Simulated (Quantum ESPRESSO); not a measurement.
## A self-consistent single point of a (101) slab of HgTe (cut from a parent of space group no. 216; 16 atoms in the cell) with Quantum ESPRESSO

Level of theory: PBE, GBRV 1.5 ultrasoft (PBE) pseudopotentials (plane waves; Quantum ESPRESSO).

This input was run:

```fortran
&CONTROL
    calculation = 'scf'
    prefix = 'pwscf'
    outdir = './work'
    pseudo_dir = './'
    tprnfor = .true.
    tefield = .true.
    dipfield = .true.
/
&SYSTEM
    ibrav = 0
    nat = 16
    ntyp = 2
    ecutwfc = 40
    ecutrho = 200
    occupations = 'smearing'
    smearing = 'gauss'
    degauss = 0.0073499
    edir = 3
    emaxpos = 0.970
    eopreg = 0.05
    eamp = 0.0
/
&ELECTRONS
    conv_thr = 1e-10
    mixing_beta = 0.4
/
ATOMIC_SPECIES
Hg   200.5920  hg_pbe_v1.uspp.F.UPF
Te   127.6000  te_pbe_v1.uspp.F.UPF
ATOMIC_POSITIONS {crystal}
Hg    0.000000000    0.625000000    0.444552000
Hg    0.500000000    0.375000000    0.333665000
Hg    0.000000000    0.125000000    0.444552000
Hg    0.500000000    0.875000000    0.333665000
Hg    0.000000000    0.125000000    0.666335000
Hg    0.500000000    0.875000000    0.555443000
Hg    0.000000000    0.625000000    0.666335000
Hg    0.500000000    0.375000000    0.555443000
Te    0.250000000    0.375000000    0.444552000
Te    0.750000000    0.125000000    0.333665000
Te    0.250000000    0.875000000    0.444552000
Te    0.750000000    0.625000000    0.333665000
Te    0.250000000    0.875000000    0.666335000
Te    0.750000000    0.625000000    0.555443000
Te    0.250000000    0.375000000    0.666335000
Te    0.750000000    0.125000000    0.555443000
K_POINTS {automatic}
3 2 1  0 0 0
CELL_PARAMETERS {angstrom}
   6.610896000     0.000000000     0.000000000
   0.000000000     9.349219000     0.000000000
   0.000000000     0.000000000    20.979100000
```

Log, with long lists cut:

```
     Presently no symmetry can be used with electric field

     Found identity + (  0.0000  0.5000  0.0000) symmetry
     This is a supercell, fractional translations are disabled
     G-vector sticks info
     --------------------
     sticks:   dense  smooth     PW     G-vecs:    dense   smooth      PW
     Sum        3511    2813    755               417925   299063   41857

     bravais-lattice index     =            0
     lattice parameter (alat)  =      12.4928  a.u.
     unit-cell volume          =    8750.2228 (a.u.)^3
     number of atoms/cell      =           16
     number of atomic types    =            2
     number of electrons       =       144.00
     number of Kohn-Sham states=           86
     kinetic-energy cutoff     =      40.0000  Ry
     charge density cutoff     =     200.0000  Ry
     scf convergence threshold =      1.0E-10
     mixing beta               =       0.4000
     number of iterations used =            8  plain     mixing
     Exchange-correlation= SLA  PW   PBE  PBE
                           (   1   4   3   4   0   0   0)

     crystal axes: (cart. coord. in units of alat)
               a(1) = (   1.000000   0.000000   0.000000 )
               a(2) = (   0.000000   1.414214   0.000000 )
               a(3) = (   0.000000   0.000000   3.173412 )

     reciprocal axes: (cart. coord. in units 2 pi/alat)
               b(1) = (  1.000000  0.000000  0.000000 )
               b(2) = (  0.000000  0.707107  0.000000 )
               b(3) = (  0.000000  0.000000  0.315118 )

     ./hg_pbe_v1.uspp.F.UPF
     Pseudo is Ultrasoft + core correction, Zval = 12.0
     Using radial grid of  985 points,  6 beta functions with:
     Q(r) pseudized with  8 coefficients,  rinner =    2.000   2.000   2.000
                                                       2.000   2.000

     ./te_pbe_v1.uspp.F.UPF
     Pseudo is Ultrasoft + core correction, Zval =  6.0
   [... lines left out ...]
        14        Te     tau(  14) = (   0.7500000   0.8838835   1.7626498  )
        15        Te     tau(  15) = (   0.2500000   0.5303301   2.1145558  )
        16        Te     tau(  16) = (   0.7500000   0.1767767   1.7626498  )

     number of k points=     4  Gaussian smearing, width (Ry)=  0.0073
                       cart. coord. in units 2pi/alat
        k(    1) = (   0.0000000   0.0000000   0.0000000), wk =   0.3333333
        k(    2) = (   0.0000000  -0.3535534   0.0000000), wk =   0.3333333
        k(    3) = (   0.3333333   0.0000000   0.0000000), wk =   0.6666667
        k(    4) = (   0.3333333  -0.3535534   0.0000000), wk =   0.6666667

     Dense  grid:   417925 G-vectors     FFT dimensions: (  60,  80, 180)

     Smooth grid:   299063 G-vectors     FFT dimensions: (  54,  72, 160)

     Initial potential from superposition of free atoms

     starting charge     143.9978, renormalised to     144.0000

     negative rho (up, down):  2.658E-04 0.000E+00

     Adding external electric field

     Computed dipole along edir(3) :
        Dipole               -0.0000 Ry au,         -0.0000 Debye
        Dipole field         -0.0000 Ry au,

        Potential amp.        0.0000 Ry
        Total length         37.6625 bohr
     Self-consistent Calculation

     iteration #  1     ecut=    40.00 Ry     beta= 0.40
     Davidson diagonalization with overlap
     ethr =  1.00E-02,  avg # of iterations =  3.0

     Threshold (ethr) on eigenvalues was too large:
     Diagonalizing with lowered threshold

     Davidson diagonalization with overlap
     ethr =  3.55E-04,  avg # of iterations =  3.5

     negative rho (up, down):  1.213E-04 0.000E+00

     Adding external electric field

     Computed dipole along edir(3) :
        Dipole                0.0004 Ry au,          0.0009 Debye
        Dipole field          0.0000 Ry au,

        Potential amp.       -0.0000 Ry
        Total length         37.6625 bohr

     total energy              =   -1074.07725909 Ry
     estimated scf accuracy    <       0.53660930 Ry

     iteration #  2     ecut=    40.00 Ry     beta= 0.40
     Davidson diagonalization with overlap
     ethr =  3.73E-04,  avg # of iterations =  3.5

     negative rho (up, down):  1.323E-04 0.000E+00

     Adding external electric field

   [... lines left out ...]

     iteration # 14     ecut=    40.00 Ry     beta= 0.40
     Davidson diagonalization with overlap
     ethr =  4.43E-12,  avg # of iterations =  2.0

     negative rho (up, down):  2.377E-04 0.000E+00

     Adding external electric field

     Computed dipole along edir(3) :
        Dipole               -0.0000 Ry au,         -0.0000 Debye
        Dipole field         -0.0000 Ry au,

        Potential amp.        0.0000 Ry
        Total length         37.6625 bohr

     total energy              =   -1074.19866965 Ry
     estimated scf accuracy    <          8.6E-10 Ry

     iteration # 15     ecut=    40.00 Ry     beta= 0.40
     Davidson diagonalization with overlap
     ethr =  6.00E-13,  avg # of iterations =  3.5

     negative rho (up, down):  2.381E-04 0.000E+00

     Adding external electric field

     Computed dipole along edir(3) :
        Dipole               -0.0000 Ry au,         -0.0000 Debye
        Dipole field         -0.0000 Ry au,

        Potential amp.        0.0000 Ry
        Total length         37.6625 bohr
     End of self-consistent calculation

          k = 0.0000 0.0000 0.0000 ( 37453 PWs)   bands (ev):

   -11.7692 -11.4124 -11.3769 -11.3768 -10.9579 -10.9343 -10.8115 -10.8114
    -7.3051  -7.3014  -7.2688  -7.1907  -7.1784  -7.1679  -7.1679  -7.1539
    -7.1539  -7.1194  -7.0695  -7.0615  -7.0615  -7.0512  -7.0363  -7.0362
    -7.0316  -6.9557  -6.9313  -6.9313  -6.9103  -6.8989  -6.8831  -6.8348
    -6.8347  -6.8269  -6.8231  -6.8100  -6.8099  -6.7664  -6.7596  -6.7595
    -6.7576  -6.7227  -6.6850  -6.6850  -6.5567  -6.5312  -6.5312  -6.4603
    -5.3491  -5.1132  -5.1132  -4.7822  -4.7212  -4.7212  -3.6863  -2.6248
    -2.4620  -2.4620  -2.2851  -2.2778  -2.2145  -2.2145  -2.0987  -1.9101
    -1.9101  -1.4173  -1.2182  -1.0945  -1.0945  -0.8202  -0.7397  -0.4099
    -0.1447   0.7474   0.8513   0.8513   1.6141   1.7581   1.8652   1.8654
     2.7404   2.7404   2.7879   3.1502   3.4156   3.5272

          k = 0.0000-0.3536 0.0000 ( 37372 PWs)   bands (ev):

   -11.6214 -11.6214 -11.3498 -11.3498 -10.8958 -10.8958 -10.8652 -10.8652
    -7.2349  -7.2349  -7.2313  -7.2313  -7.2309  -7.2309  -7.1599  -7.1599
    -7.1137  -7.1137  -7.1020  -7.1020  -7.0636  -7.0636  -7.0369  -7.0369
    -7.0111  -7.0111  -6.9453  -6.9453  -6.9108  -6.9108  -6.8809  -6.8809
    -6.8475  -6.8475  -6.8181  -6.8181  -6.7993  -6.7993  -6.7855  -6.7855
    -6.7782  -6.7782  -6.6955  -6.6955  -6.4863  -6.4863  -6.3765  -6.3765
    -5.4114  -5.4114  -4.9824  -4.9824  -4.0957  -4.0957  -3.2242  -3.2242
    -2.7106  -2.7106  -2.3797  -2.3796  -2.2013  -2.2013  -2.1495  -2.1495
    -1.5777  -1.5777  -1.5406  -1.5406  -1.0337  -1.0337  -0.8460  -0.8460
     0.4929   0.4929   1.0174   1.0174   2.0187   2.0187   2.2386   2.2386
     3.0256   3.0256   3.0773   3.0774   3.7210   3.7211

   [... 2 blocks of this kind left out ...]

     the Fermi energy is    -0.2773 ev

!    total energy              =   -1074.19866965 Ry
     estimated scf accuracy    <          8.4E-11 Ry
     smearing contrib. (-TS)   =      -0.00023817 Ry
     internal energy E=F+TS    =   -1074.19843148 Ry

     The total energy is F=E-TS. E is the sum of the following terms:
   [... lines left out ...]

     negative rho (up, down):  2.381E-04 0.000E+00

     Forces acting on atoms (cartesian axes, Ry/au):

     atom    1 type  1   force =     0.00017828    0.00000114   -0.00392708
     atom    2 type  1   force =     0.02591205    0.00000110    0.02288070
     atom    3 type  1   force =     0.00017859   -0.00000099   -0.00392419
     atom    4 type  1   force =     0.02591240   -0.00000113    0.02288157
     atom    5 type  1   force =     0.02590763   -0.00000049   -0.02289086
     atom    6 type  1   force =     0.00017326    0.00000167    0.00393478
     atom    7 type  1   force =     0.02590763    0.00000036   -0.02288972
     atom    8 type  1   force =     0.00017328   -0.00000185    0.00393509
     atom    9 type  2   force =    -0.01582921    0.00000005   -0.01115445
     atom   10 type  2   force =    -0.01026202   -0.00000000   -0.02666122
     atom   11 type  2   force =    -0.01582916   -0.00000000   -0.01115428
     atom   12 type  2   force =    -0.01026215    0.00000005   -0.02666119
     atom   13 type  2   force =    -0.01025796   -0.00000006    0.02664887
     atom   14 type  2   force =    -0.01582236    0.00000012    0.01116640
     atom   15 type  2   force =    -0.01025792    0.00000009    0.02664912
     atom   16 type  2   force =    -0.01582235   -0.00000005    0.01116645

     Total force =     0.098007     Total SCF correction =     0.000018

   JOB DONE.
```

The run converged in 15 iterations.

The starting cell comes from a database of computed structures (which also holds hypothetical and non-ambient phases and stackings), without a prior relaxation at this level. The slab is cut from that crystal, and its faces are unrelaxed. Its lattice was rescaled in the plane by a random factor within 2.5 % of one. Spin polarisation is off, though cut faces can carry moments; a gap of a slab can lie between surface states.

Cost on one core of a shared machine: roughly 9 min.
